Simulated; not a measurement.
NaCl, response to strain

The parent structure is NaCl in the rock salt structure (space group Fm-3m, No. 225).

```yaml
crystal:
  lattice:
    - [0.00000, 2.84777, 2.84777]
    - [2.84777, 0.00000, 2.84777]
    - [2.84777, 2.84777, 0.00000]
  atoms:
    - { symbol: Na, position: [0.00000, 0.00000, 0.00000] }
    - { symbol: Cl, position: [0.50000, 0.50000, 0.50000] }
```

Cartesian axes are those of the cell as printed.

Strains are applied to the cell and any free atomic positions relax; under biaxial strain the out-of-plane vector relaxes too.

Calculations: plane-wave PAW DFT at the PBE level (unnamed code 420 eV), without spin-orbit coupling.

```tsv
biaxial strain, plane normal [001], relaxed out of plane (%)	band gap (eV)
0	5.00
0.5	?
1	4.94
1.5	4.91
2	4.88
2.5	4.85
3	4.82
```

Problem. Fit E_g = E₀ + Dε (ε in %) to the rows shown and predict the withheld row.

Solution. Least squares on the printed values gives E₀ = 5.00 eV, D = -60.0 meV per % of strain (largest residual 0.00 eV); this predicts 4.97 eV, and the run gives 4.97 eV, in agreement.

Whether these cells are dynamically stable was not tested.
